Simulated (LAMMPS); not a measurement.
MD from the crystal across the composition of ZrO2 (fluorite) with a share x of Zr sites Yb and one O vacancy for every two Yb, so that the cell holds fewer atoms as x grows, which itself raises the volume per atom; the first two rows are at 1200 K, the last at 1000 K. Enthalpies count from separated ions, so they rise as Yb³⁺ replaces Zr⁴⁺ and don't rank the compositions by stability.

Method: classical MD, Buckingham potential of Lewis and Catlow, J. Phys. C 18, 1149 (1985), first set, used with rigid ions (no shells), PPPM sums, short-range terms cut at 10 Å, modified for these runs by an r^-4 repulsive force inside the short-range force's maximum, run in LAMMPS.

```tsv
x	volume	state	enthalpy	T (K)
0.08	11.532 ± 0.001 Å³/atom	crystal in place, with slow hops of O within 100 ps	-36.004 ± 0.001 eV/atom	1200
0.16	11.7724 ± 0.0008 Å³/atom	crystal in place, with slow hops of O within 100 ps	-35.3503 ± 0.0008 eV/atom	1200
0.3	12.162 ± 0.001 Å³/atom	crystal with O moved off the starting sites; a few slow hops of O within 100 ps, too few to count as diffusion	-34.1872 ± 0.0006 eV/atom	1000
```

Caution: the potential ionic pair potential lewis1985a is fitted to static crystal properties with a polarisable anion, which is rigid here.

Caution: the random arrangement on this lattice is imposed, and need not be a phase that exists in equilibrium.

Caution (row 0.3): a run this short can hold a crystal over, or a liquid under, the potential's own melting point, which these runs don't give.

States go by the mean squared displacement: a species diffuses where it passes 1.5 Å², still rises and gives D over 1e-6 cm²/s; a crystal has left its structure where atoms lie 0.35 Å off their sites on average or a cubic box changes its shape by 3 %, or the axial ratios of another lie 8 % off the starting cell's, which the potential's own relaxation can also do.

Uncertainties are statistical and leave out the potential's own error.
